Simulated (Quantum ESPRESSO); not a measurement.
Worked example: self-consistent single point of Ir (Fm-3m, 1 atom in the cell) in Quantum ESPRESSO

Computed with PBE, PseudoDojo standard norm-conserving (PBE) pseudopotentials (plane waves; Quantum ESPRESSO).

Input as run:

```fortran
&CONTROL
   calculation = 'scf'
   prefix = 'run'
   outdir = './tmp'
   pseudo_dir = './'
   tprnfor = .true.
   tstress = .true.
/
&SYSTEM
   ibrav = 0
   nat = 1
   ntyp = 1
   ecutwfc = 70
   occupations = 'smearing'
   smearing = 'gaussian'
   degauss = 0.0073499
/
&ELECTRONS
   conv_thr = 1.0e-11
   mixing_beta = 0.3
/
ATOMIC_SPECIES
Ir   192.2170  Ir.upf
ATOMIC_POSITIONS {angstrom}
Ir    0.0000000000    0.0000000000    0.0000000000
K_POINTS {automatic}
15 15 15  0 0 0
CELL_PARAMETERS {angstrom}
   0.0000000000     1.9104000000     1.9104000000
   1.9104000000     0.0000000000     1.9104000000
   1.9104000000     1.9104000000     0.0000000000
```

The program printed (abridged):

```
     Message from routine setup:
     using ibrav=0 with symmetry is DISCOURAGED, use correct ibrav instead
     G-vector sticks info
     --------------------
     sticks:   dense  smooth     PW     G-vecs:    dense   smooth      PW
     Sum         499     499    163                 7391     7391    1363

     bravais-lattice index     =            0
     lattice parameter (alat)  =       5.1055  a.u.
     unit-cell volume          =      94.1021 (a.u.)^3
     number of atoms/cell      =            1
     number of atomic types    =            1
     number of electrons       =        17.00
     number of Kohn-Sham states=           13
     kinetic-energy cutoff     =      70.0000  Ry
     charge density cutoff     =     280.0000  Ry
     scf convergence threshold =      1.0E-11
     mixing beta               =       0.3000
     number of iterations used =            8  plain     mixing
     Exchange-correlation= PBE
                           (   1   4   3   4   0   0   0)

     crystal axes: (cart. coord. in units of alat)
               a(1) = (   0.000000   0.707107   0.707107 )
               a(2) = (   0.707107   0.000000   0.707107 )
               a(3) = (   0.707107   0.707107   0.000000 )

     reciprocal axes: (cart. coord. in units 2 pi/alat)
               b(1) = ( -0.707107  0.707107  0.707107 )
               b(2) = (  0.707107 -0.707107  0.707107 )
               b(3) = (  0.707107  0.707107 -0.707107 )

     ./Ir.upf
     Pseudo is Norm-conserving + core correction, Zval = 17.0
     Using radial grid of 1310 points,  8 beta functions with:

     atomic species   valence    mass     pseudopotential
     Ir               17.00   192.21700     Ir( 1.00)

     48 Sym. Ops., with inversion, found

   Cartesian axes

     site n.     atom                  positions (alat units)
         1        Ir     tau(   1) = (   0.0000000   0.0000000   0.0000000  )

     number of k points=   120  Gaussian smearing, width (Ry)=  0.0073

     Number of k-points >= 100: set verbosity='high' to print them.

     Dense  grid:     7391 G-vectors     FFT dimensions: (  27,  27,  27)

     Initial potential from superposition of free atoms

     starting charge      16.9998, renormalised to      17.0000

     Self-consistent Calculation

     iteration #  1     ecut=    70.00 Ry     beta= 0.30
     Davidson diagonalization with overlap
     ethr =  1.00E-02,  avg # of iterations =  4.1

     Threshold (ethr) on eigenvalues was too large:
     Diagonalizing with lowered threshold

     Davidson diagonalization with overlap
     ethr =  9.58E-05,  avg # of iterations =  2.8

     total energy              =    -230.31752157 Ry
     estimated scf accuracy    <       0.01673542 Ry

     iteration #  2     ecut=    70.00 Ry     beta= 0.30
     Davidson diagonalization with overlap
     ethr =  9.84E-05,  avg # of iterations =  1.1

     total energy              =    -230.31749123 Ry
     estimated scf accuracy    <       0.00337532 Ry

     iteration #  3     ecut=    70.00 Ry     beta= 0.30
     Davidson diagonalization with overlap
     ethr =  1.99E-05,  avg # of iterations =  2.3

     total energy              =    -230.31803728 Ry
     estimated scf accuracy    <       0.00028807 Ry

   [... 4 blocks of this kind left out ...]

     iteration #  8     ecut=    70.00 Ry     beta= 0.30
     Davidson diagonalization with overlap
     ethr =  2.98E-11,  avg # of iterations =  2.3

     total energy              =    -230.31805687 Ry
     estimated scf accuracy    <          5.5E-10 Ry

     iteration #  9     ecut=    70.00 Ry     beta= 0.30
     Davidson diagonalization with overlap
     ethr =  3.25E-12,  avg # of iterations =  3.1

     End of self-consistent calculation

     Number of k-points >= 100: set verbosity='high' to print the bands.

     the Fermi energy is    26.4430 ev

!    total energy              =    -230.31805688 Ry
     estimated scf accuracy    <          8.0E-12 Ry
     smearing contrib. (-TS)   =      -0.00037089 Ry
     internal energy E=F+TS    =    -230.31768598 Ry

     The total energy is F=E-TS. E is the sum of the following terms:
     one-electron contribution =     -31.81330139 Ry
     hartree contribution      =      28.77453681 Ry
     xc contribution           =     -43.76418426 Ry
     ewald contribution        =    -183.51473714 Ry

     convergence has been achieved in   9 iterations

     Forces acting on atoms (cartesian axes, Ry/au):

     atom    1 type  1   force =     0.00000000    0.00000000    0.00000000

     Total force =     0.000000     Total SCF correction =     0.000000

          total   stress  (Ry/bohr**3)                   (kbar)     P=      140.36
   0.00095417  -0.00000000  -0.00000000          140.36       -0.00       -0.00
  -0.00000000   0.00095417  -0.00000000           -0.00      140.36       -0.00
  -0.00000000  -0.00000000   0.00095417           -0.00       -0.00      140.36

   JOB DONE.
```

The run converged in 9 iterations.

The starting cell has typed, rounded lattice constants, without a prior relaxation at this level. Its lattice was rescaled by up to half a per cent. Spin polarisation is off. With a pressure of about 14 GPa the cell is away from its equilibrium volume at this level.
